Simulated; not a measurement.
A junction of GaAs and InP (wurtzite type) with the (10-10) plane, the lattice of GaAs, plain interfaces has a valence offset of -0.13 eV and a conduction offset of +0.25 eV (InP less GaAs; cell of 4/4 layers).

Plane-wave PAW runs of the program at 420 eV without spin–orbit coupling: superlattices relaxed at PBE give the line-up of the potential, and HSE06 the edges of the strained bulks, on coarser meshes and at the points of PBE's edges. Conduction edges are the lowest valleys, and lattices are PBE's, which mostly lie over measured ones. Materials are held in the type named, stable or not.

The pair is picked from cases where an offset moves by 0.05 eV or more; larger jumps than 0.2 eV per 1 % of strain, or 0.6 eV, are left out as doubtful line-ups.

Problem. How do they change on going to the (11-20) plane (cell of 7/7 layers)?

Solution. The valence offset moves by -0.08 eV to -0.21 eV, and the conduction offset moves by -0.06 eV to +0.19 eV.
